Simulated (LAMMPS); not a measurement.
System: Ni (fcc), 864 atoms, at 200 K and 0 GPa, heated as the crystal.

Computed with classical MD, pair style meam, file MoCoNiVFeAlCr_2nn.meam (LAMMPS).

| frequency (THz) | vibrational (phonon) density of states (1/THz) |
|---|---|
| 0.7670 | 0.0001 |
| 1.003 | 0.0001 |
| 1.240 | 0.0007 |
| 1.476 | 0.0096 |
| 1.712 | 0.0193 |
| 1.948 | 0.0142 |
| 2.184 | 0.0134 |
| 2.420 | 0.0215 |
| 2.656 | 0.0160 |
| 2.892 | 0.0117 |
| 3.128 | 0.0257 |
| 3.365 | 0.0481 |
| 3.601 | 0.0624 |
| 3.837 | 0.0592 |
| 4.073 | 0.0444 |
| 4.309 | 0.0480 |
| 4.545 | 0.1017 |
| 4.781 | 0.1603 |
| 5.017 | 0.1585 |
| 5.253 | 0.1435 |
| 5.490 | 0.1981 |
| 5.726 | 0.2420 |
| 5.962 | 0.2117 |
| 6.198 | 0.2148 |
| 6.434 | 0.2430 |
| 6.670 | 0.2103 |
| 6.906 | 0.1663 |
| 7.142 | 0.1531 |
| 7.378 | 0.1607 |
| 7.615 | 0.1596 |
| 7.851 | 0.1435 |
| 8.087 | 0.1535 |
| 8.323 | 0.1832 |
| 8.559 | 0.2090 |
| 8.795 | 0.2292 |
| 9.031 | 0.1980 |
| 9.267 | 0.1134 |
| 9.504 | 0.0426 |
| 9.740 | 0.0123 |
| 9.976 | 0.0045 |
| 10.21 | 0.0030 |
| 10.45 | 0.0024 |
| 10.68 | 0.0021 |
| 10.92 | 0.0017 |
| 11.16 | 0.0016 |
| 11.39 | 0.0015 |
| 11.63 | 0.0013 |

The box is 6×6×6 cubic cells, and only a few long waves fit in it. The separate bumps below about 4 THz and the near-zero density below 1.4 THz come from this box size: in a large crystal the density rises smoothly from zero frequency. Finer structure at higher frequencies can also depend on the box. The frequency resolution is 0.5 THz.

Read from the full data:
- state found: crystal; no diffusion seen in 30 ps
- mean frequency of the vibrational (phonon) density of states: 6.7 THz
